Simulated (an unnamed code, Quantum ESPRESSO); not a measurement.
A Quantum ESPRESSO input for a self-consistent single point of FeNi₃ (Pm-3m, 4 atoms in the cell) (DFT, PBE, plane waves, PSlibrary PAW (PBE) pseudopotentials):

```fortran
&control
    calculation = 'scf'
    outdir = './work'
    pseudo_dir = './'
    tprnfor = .true.
    tstress = .true.
/
&system
    ibrav = 0
    nat = 4
    ntyp = 2
    ecutwfc = 55
    ecutrho = 330
    occupations = 'smearing'
    smearing = 'fd'
    degauss = 0.0036749
    nspin = 2
    starting_magnetization(1) = 0.500
    starting_magnetization(2) = 0.200
/
&electrons
    conv_thr = 1.0d-10
    mixing_beta = 0.5
/
ATOMIC_SPECIES
Fe    55.8450  Fe.pbe-n-kjpaw_psl.1.0.0.UPF
Ni    58.6934  Ni.pbe-n-kjpaw_psl.1.0.0.UPF
CELL_PARAMETERS angstrom
   3.559917000     0.000000000     0.000000000
   0.000000000     3.559917000     0.000000000
   0.000000000     0.000000000     3.559917000
ATOMIC_POSITIONS crystal
Fe    0.000000000    0.000000000    0.000000000
Ni    0.000000000    0.500000000    0.500000000
Ni    0.500000000    0.000000000    0.500000000
Ni    0.500000000    0.500000000    0.000000000
K_POINTS automatic
8 8 8  0 0 0
```

Problem. Write the same calculation as an input for the unnamed code.

Solution. One input that does it (others would too):

Unnamed-code input:
```yaml
crystal:
  lattice:
    - [3.559917, 0.000000, 0.000000]
    - [0.000000, 3.559917, 0.000000]
    - [0.000000, 0.000000, 3.559917]
  atoms:
    - { symbol: Fe, position_ang: [0.000000, 0.000000, 0.000000], spin: 4.0 }
    - { symbol: Ni, position_ang: [0.000000, 1.779958, 1.779958], spin: 2.0 }
    - { symbol: Ni, position_ang: [1.779958, 0.000000, 1.779958], spin: 2.0 }
    - { symbol: Ni, position_ang: [1.779958, 1.779958, 0.000000], spin: 2.0 }
basis:
  ecutwfc: 420.0
kpoints:
  mp_grid: { grid: [8, 8, 8] }
hamiltonian:
  xc: pbe
  pseudopotentials: { paw: { folder: ./paw }, kind: paw }
magnetization:
  spin_polarized: true
scf:
  occupations: { method: fermi_dirac, width: 0.05 }
output:
  forces: true
  eigenvalues: true
  stress: true
```

Basis, cutoffs, solver keys and any potentials are the target program's own. This input uses DFT, PBE, plane waves, PAW files. Both were run: pressure -2.05 GPa in Quantum ESPRESSO and -2.37 in the unnamed code; size of the net moment 1.23 μB/atom in Quantum ESPRESSO and 1.23 in the unnamed code. The unnamed code's pressure is the one without its finite-basis correction.

On the unnamed code: the starting cell comes from a database of computed structures (which also holds hypothetical and non-ambient phases and stackings), without a prior relaxation at this level. Its lattice was rescaled by a random factor within 2.5 % of one. The magnetic order is the one reached from the typed start; others were not searched systematically.

On Quantum ESPRESSO: the starting cell comes from a database of computed structures (which also holds hypothetical and non-ambient phases and stackings), without a prior relaxation at this level. Its lattice was rescaled by a random factor within 2.5 % of one. The magnetic order is the one reached from the typed start; others were not searched systematically.
